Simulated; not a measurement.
The parent structure is Ta in the bcc (W type) structure (space group Im-3m, No. 229).

Space group Im-3m (No. 229); a = 3.282 Å, b = 3.282 Å, c = 3.282 Å, α = 90.00°, β = 90.00°, γ = 90.00°

| atom | site | symmetry | x | y | z |
|---|---|---|---|---|---|
| Ta | 2a | m-3m | 0.0000 | 0.0000 | 0.0000 |
(The calculation used a cell of 1 atom; values per cell refer to that cell.)

Calculations: PBEsol/PAW, no spin-orbit coupling.

One change was made to it. Results:

The volume per atom falls by 1.94 Å³ (17.68 Å³ → 15.73 Å³); the band gap is still zero.

### Question
Which of these changes matches the shifts?
A) P = 15 GPa
B) P = 2.1 GPa
C) P = −1 GPa
D) P = 30 GPa

### Answer
D, P = 30 GPa. For comparison, the volume per atom in the other runs: P = 15 GPa gives 16.58 Å³; P = −1 GPa gives 17.76 Å³; P = 2.1 GPa gives 17.50 Å³.

Each relaxation kept the symmetry of its starting cell; stability was not tested. Real tantalum stays bcc at 30 GPa.
